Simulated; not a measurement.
Consider LiNbO₃ (space group R3c, No. 161).

```
CELL_PARAMETERS angstrom
      2.56733     1.48225     4.60804
     -2.56733     1.48225     4.60804
      0.00000    -2.96450     4.60804
ATOMIC_POSITIONS crystal
  Li 0.28078 0.28078 0.28078
  Li 0.78078 0.78078 0.78078
  Nb 0.99839 0.99839 0.99839
  Nb 0.49839 0.49839 0.49839
  O  0.10932 0.35998 0.71863
  O  0.71863 0.10932 0.35998
  O  0.35998 0.71863 0.10932
  O  0.21863 0.85998 0.60932
  O  0.85998 0.60932 0.21863
  O  0.60932 0.21863 0.85998
```

Cartesian axes are those of the cell as printed.

The values are results of PBEsol/PAW, no SOC, not measurements.

Strains are applied to the cell and any free atomic positions relax.

One change was made to it. Results:

```json
[
 {"quantity": "energy relative to the base (free energy F)", "base": "0 meV/atom", "after": "+0.4 meV/atom"},
 {"quantity": "largest internal atomic displacement", "base": "–", "after": "0.012 Å"}
]
```

Which change produced these results?
(A) uniaxial strain ε_xx = +3.00 %
(B) uniaxial strain ε_xx = +0.75 %
(C) uniaxial strain ε_xx = +2.25 %

B, uniaxial strain ε_xx = +0.75 %. For comparison, the energy relative to the base in the other runs: uniaxial strain ε_xx = +2.25 % gives +3.2 meV/atom; uniaxial strain ε_xx = +3.00 % gives +5.5 meV/atom.

No phonon test of stability was made.
